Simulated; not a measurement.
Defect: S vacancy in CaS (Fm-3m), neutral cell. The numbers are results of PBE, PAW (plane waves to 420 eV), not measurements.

Cell of 64 host sites held at the relaxed PBE lattice; the Γ point alone; Fermi-Dirac width 0.01 eV, spin-restricted; finite-size errors left in. Static, classical nuclei. The charge state is imposed; whether it is stable for some Fermi level was not computed. Forms of the defect that were not tried may lie lower.

Barriers: single points on a 2×2×2 k-point mesh shifted by half a step at the bands' geometries (they differ from the bands' own by up to 0.33 eV, and are uncertain by about as much).

Relaxed starting cell (atoms counted from 1):

```
CELL_PARAMETERS angstrom
     11.42359     0.00000     0.00000
      0.00000    11.42359     0.00000
      0.00000     0.00000    11.42359
ATOMIC_POSITIONS crystal
  Ca 0.99979 0.00013 0.00026
  Ca 0.99950 0.00012 0.50026
  Ca 0.99950 0.50013 0.00025
  Ca 0.99959 0.50012 0.50025
  Ca 0.49946 0.00013 0.00025
  Ca 0.49976 0.00012 0.50024
  Ca 0.49975 0.50012 0.00026
  Ca 0.49966 0.50013 0.50026
  S  0.24964 0.00013 0.50025
  S  0.24963 0.50012 0.00024
  S  0.24963 0.50013 0.50024
  S  0.74962 0.00013 0.00026
  S  0.74963 0.00013 0.50025
  S  0.74963 0.50013 0.00026
  S  0.74963 0.50013 0.50026
  Ca 0.99989 0.24985 0.24999
  Ca 0.99990 0.24985 0.75054
  Ca 0.99989 0.75040 0.24998
  Ca 0.99990 0.75040 0.75053
  Ca 0.49934 0.24985 0.24998
  Ca 0.49935 0.24986 0.75052
  Ca 0.49935 0.75040 0.24997
  Ca 0.49935 0.75040 0.75051
  S  0.24962 0.24981 0.24993
  S  0.24963 0.24981 0.75057
  S  0.24962 0.75045 0.24994
  S  0.24963 0.75044 0.75057
  S  0.74962 0.25007 0.25019
  S  0.74963 0.25008 0.75029
  S  0.74962 0.75017 0.25020
  S  0.74963 0.75018 0.75030
  Ca 0.24963 0.00013 0.25008
  Ca 0.24962 0.00013 0.75041
  Ca 0.24963 0.50013 0.25038
  Ca 0.24962 0.50012 0.75012
  Ca 0.74962 0.00012 0.25037
  Ca 0.74962 0.00012 0.75013
  Ca 0.74963 0.50012 0.25029
  Ca 0.74963 0.50013 0.75022
  S  0.99996 0.00013 0.24993
  S  0.99994 0.00013 0.75057
  S  0.99968 0.50013 0.25020
  S  0.99967 0.50013 0.75029
  S  0.49933 0.00013 0.24994
  S  0.49931 0.00013 0.75058
  S  0.49958 0.50013 0.25021
  S  0.49957 0.50013 0.75031
  Ca 0.24963 0.24995 0.00025
  Ca 0.24962 0.25026 0.50026
  Ca 0.24963 0.75029 0.00026
  Ca 0.24962 0.74999 0.50026
  Ca 0.74963 0.25025 0.00024
  Ca 0.74962 0.25017 0.50024
  Ca 0.74962 0.75001 0.00026
  Ca 0.74963 0.75009 0.50025
  S  0.99995 0.24982 0.00026
  S  0.99967 0.25007 0.50026
  S  0.99994 0.75045 0.00024
  S  0.99968 0.75017 0.50025
  S  0.49932 0.24980 0.00026
  S  0.49957 0.25008 0.50025
  S  0.49931 0.75045 0.00025
  S  0.49957 0.75018 0.50025
```

End state 1 differs by these moves (Å; atoms that move under 0.08 Å are left out):

| atom | element | Δx | Δy | Δz |
|---|---|---|---|---|
| 27 | S | 0.00 | 2.85 | 2.85 |

Problem. Estimate the forward and backward barriers to end state 1 that PBE, PAW returns for this input.

Solution. forward 3.01 eV, backward 3.01 eV; at the saddle point atom 27 has neighbours 2 Ca at 2.48 Å. The program found a first-order saddle point.
